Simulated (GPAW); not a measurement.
Troubleshooting GPAW: a failed run on GaN (F-43m, 2 atoms in the cell). The aim is a self-consistent single point with DFT PBEsol, plane waves, GPAW PAW datasets PBEsol (made by gpaw-setup).

Input as run:

```python
from ase import Atoms
from ase.units import GPa
from gpaw import GPAW, PW

atoms = Atoms(['Ga', 'N'],
              cell=[[0.000000, 2.253500, 2.253500],
                    [2.253500, 0.000000, 2.253500],
                    [2.253500, 2.253500, 0.000000]],
              positions=[[0.000000, 0.000000, 0.000000],
                         [3.380250, 3.380250, 3.380250]])

calc = GPAW(mode=PW(950),
            xc='PBEsol',
            kpts=(9, 9, 9),
            occupations={'name': 'fixed-uniform'},
            nbands=-4,
            convergence={'bands': -2},
            symmetry={'symmorphic': False, 'tolerance': 0.0005},
            maxiter=150,
            txt='-')

atoms.calc = calc

energy = atoms.get_potential_energy()
print('Energy (eV):', round(energy, 6))
forces = atoms.get_forces()
print('Forces (eV/Ang):')
print(forces.round(5))
stress = atoms.get_stress()
print('Stress (GPa, Voigt):', (stress / GPa).round(4))
```

Log, with long lists cut:

```
Input parameters:
  convergence: {bands: -2}
  kpts: [9 9 9]
  maxiter: 150
  mode: {ecut: 950.0,
         name: pw}
  nbands: -4
  occupations: {name: fixed-uniform}
  symmetry: {symmorphic: False,
             tolerance: 0.0005}
  xc: PBEsol

species:
  Ga:
    name: Gallium
    Z: 31.0
    valence: 3
    core: 28
    charge: 0.0
    file: Ga.PBEsol.gz

    # Using partial waves for Ga as LCAO basis

  N:
    name: Nitrogen
    Z: 7.0
    valence: 5
    core: 2
    charge: 0.0
    file: N.PBEsol.gz

    # Using partial waves for N as LCAO basis

Reference energy: -54320.405483  # eV

Spin-paired calculation

Convergence criteria:
 Maximum [total energy] change in last 3 cyles: 0.0005 eV / valence electron
 Maximum integral of absolute [dens]ity change: 0.0001 electrons / valence electron
 Maximum integral of absolute [eigenst]ate change: 4e-08 eV^2 / valence electron
 Maximum number of scf [iter]ations: 150

Traceback (most recent call last):
   [... frames left out ...]
ValueError: K-points can only be used with PBCs!
```

**Question.** Read the log: what does the program object to, and what is the fix?

**Answer.** The fault is periodic boundary conditions left out; here the program stops on it instead of giving results. To fix it, switch periodicity on. The program stopped before any SCF iteration.

An input that runs soundly differs in these lines (not the only fix; some lines may just follow from the change or write a value another way):
```diff
-                         [3.380250, 3.380250, 3.380250]])
+                         [3.380250, 3.380250, 3.380250]],
+              pbc=True)
```

With that input, the run converged in 13 iterations: free energy E − TS (from the program's reference atoms) -13.0271 eV; top of the valence band (on the code's own zero) 6.25 eV; gap on the k-point mesh 1.79 eV (DFT PBEsol, plane waves, GPAW PAW datasets PBEsol (made by gpaw-setup)).

On the sound input: the starting cell comes from a database of computed structures (which also holds hypothetical and non-ambient phases and stackings), without a prior relaxation at this level.
